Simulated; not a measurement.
Consider the formation energy of AlNi (CsCl type, Pm-3m) from the elements. Reaction: Al (fcc) + Ni (fcc) → AlNi (CsCl type). A negative value means that the right-hand side lies lower. The value is per atom of the solid.

AlNi (CsCl type, Pm-3m), 2 atoms in the cell; spin state with PBE: no moments, k-point mesh 16×16×16 on the run's own vectors.
```
CELL_PARAMETERS angstrom
      2.89301     0.00000     0.00000
      0.00000     2.89301     0.00000
      0.00000     0.00000     2.89301
ATOMIC_POSITIONS crystal
  Al 0.50000 0.50000 0.50000
  Ni 0.00000 0.00000 0.00000
```

Al (fcc, Fm-3m), 1 atom in the cell, k-point mesh 26×26×26 on the run's own vectors. Conventional cell: a = b = c = 4.041 Å, α = β = γ = 90.00°.

Ni (fcc, Fm-3m), 1 atom in the cell; spin state with PBE: net moment 0.6 μB a cell, k-point mesh 30×30×30 on the run's own vectors. Conventional cell: a = b = c = 3.521 Å, α = β = γ = 90.00°.

All numbers come from an electronic-structure code, plane waves with PAW, its PAW set soft_1, cutoff 420 eV, 500 eV for r2SCAN. The structures are at rest with PBE; other levels are single points on them. Neutral cells; Fermi-Dirac smearing of at most 0.10 eV in the solids, energies taken to zero width. The lattices are those relaxed with PBE, so at other levels the solids can be strained, which adds to the spread. A dispersion term (D3(BJ), or D4 for r2SCAN) was computed beside these levels and is taken off wherever the name lacks it. No zero-point or thermal terms. Spin states are those reached from the starting moments, not proven ground states.

**Question.** Predict the value from r2SCAN.

**Answer.** -0.68 eV/atom, for Al (fcc) + Ni (fcc) → AlNi (CsCl type).

**Question.** List the value at the remaining levels and say how far they part.

**Answer.** 
```csv
Method,value (eV/atom),less r2SCAN
PBE,-0.65,0.03
```

The levels span 0.03 eV/atom, from r2SCAN (-0.68) to PBE (-0.65).
